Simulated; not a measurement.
Take Bi$_{2}$Se$_{3}$ in the Bi2Te3 type structure (space group R-3m, No. 166; a = 4.1444 Å, c = 28.4455 Å (hexagonal axes)) as the base.

(Cell as relaxed with PBE-D3(BJ).)

Levels (PAW, earlier PAW set): PBE-D3(BJ) (420 eV, spin-orbit coupling left out); PBEsol-D3(BJ) (420 eV, no spin-orbit coupling).

Each level relaxes its own structure.

| base | PBE-D3(BJ) | PBEsol-D3(BJ) |
|---|---|---|
| volume per atom | 28.21 Å³ | 26.61 Å³ |
| lattice parameter a | 4.144 Å | 4.082 Å |
| band gap | 0.16 eV | zero |

One thing is altered: full substitution Bi → Fe; the structure is relaxed again.

| quantity | PBE-D3(BJ) | PBEsol-D3(BJ) |
|---|---|---|
| c/a ratio | 8.321 | (withheld) |
| shortest interatomic distance | 2.327 Å | (withheld) |
| magnetic state | ferromagnetic | (withheld) |

Given the PBE-D3(BJ) results, estimate those of PBEsol-D3(BJ).


- c/a ratio, PBEsol-D3(BJ): 8.378
- shortest interatomic distance, PBEsol-D3(BJ): 2.287 Å
- magnetic state, PBEsol-D3(BJ): ferromagnetic

PBE-D3(BJ)'s c/a ratio lies 0.057 below PBEsol-D3(BJ)'s; PBE-D3(BJ)'s shortest interatomic distance lies 0.040 Å above PBEsol-D3(BJ)'s (1.7 %); the two agree on the magnetic state. Neither level is exact; PBEsol-D3(BJ) is the comparison here, not a measurement.

The magnetic state is the one reached from the starting moments; the real material's order can differ, and small cells can't hold many antiferromagnetic ones. With Bi present, leaving out spin-orbit coupling can change the band edges. Whether these cells are dynamically stable was not tested. As relaxed here, Fe2Se3 is a hypothetical phase, not in the database extracts checked. Spin-polarised in the final run: PBE-D3(BJ) Fe2Se3 and PBEsol-D3(BJ) Fe2Se3; the other runs are not. Fe2Se3 changed shape or symmetry markedly on relaxing and may have left the parent's structure type. Gaps under 0.05 eV, about the width of the smearing, are given as zero. The program warned that a D3 coordination switch lies within reach, so dispersion energies are less smooth here. The zero or small gap of Bi2Se3 can change with the level of theory.
